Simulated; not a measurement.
A structure of Ga2O3-ML on Ga2O3-ML (Ga2O3-ML a predicted or substrate-bound sheet, here free) off equilibrium:

```
CELL_PARAMETERS angstrom
      3.06513     0.00000     0.00000
     -1.53257     2.65448     0.00000
      0.00000     0.00000    30.75200
ATOMIC_POSITIONS crystal
  O  0.33333 0.66667 0.29266
  Ga 0.66667 0.33333 0.31695
  O  0.66667 0.33333 0.37625
  Ga 0.00000 0.00000 0.41763
  O  0.33333 0.66667 0.44960
  O  0.33333 0.66667 0.70735
  Ga 0.00000 0.00000 0.68306
  O  0.00000 0.00000 0.62376
  Ga 0.66667 0.33333 0.58238
  O  0.33333 0.66667 0.55041
```

These are PBE+D3(BJ) (plane waves to 420 eV, PAW) values and carry that method's errors. Spin–orbit coupling is left out. Its k-point mesh 12×12×1, Fermi–Dirac width 0.01 eV. A dipole correction is on.

Task: What forces act on the atoms (eV/Å, in the order given)?

Result: 
| atom | Fx | Fy | Fz |
|---|---|---|---|
| O1 | 0.000 | 0.000 | 0.568 |
| Ga2 | 0.000 | 0.000 | -0.152 |
| O3 | 0.000 | 0.000 | -0.333 |
| Ga4 | 0.000 | 0.000 | 2.858 |
| O5 | 0.000 | 0.000 | -2.925 |
| O6 | 0.000 | 0.000 | -0.568 |
| Ga7 | 0.000 | 0.000 | 0.152 |
| O8 | 0.000 | 0.000 | 0.333 |
| Ga9 | 0.000 | 0.000 | -2.858 |
| O10 | 0.000 | 0.000 | 2.925 |
